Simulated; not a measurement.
Element substitutions in MoS2

Take MoS2 in the 2H-MoS2 type structure (space group P6_3/mmc, No. 194; a = 3.1090 Å, c = 11.7088 Å; layered, stacked along the Cartesian z axis) as the base.

Each row replaces one element on all its sites; cell and atoms are relaxed.

The values are results of PBEsol-D3(BJ) (PAW, no spin-orbit coupling), not measurements.

```tsv
variant	lattice parameter a	c/a ratio
base	3.109 Å	3.766
Mo → W	3.115 Å	3.780
S → Si	2.862 Å	4.061
S → Te	3.434 Å	3.882
```

No phonon test of stability was made. As relaxed here, MoSi2 is a hypothetical phase, not in the database extracts checked. All final runs are without spin polarisation. MoSi2 has a high density of states at the Fermi level and may be magnetic at this level. The D3 term's C6 switches between coordination references near this geometry, which can add small steps to energies.
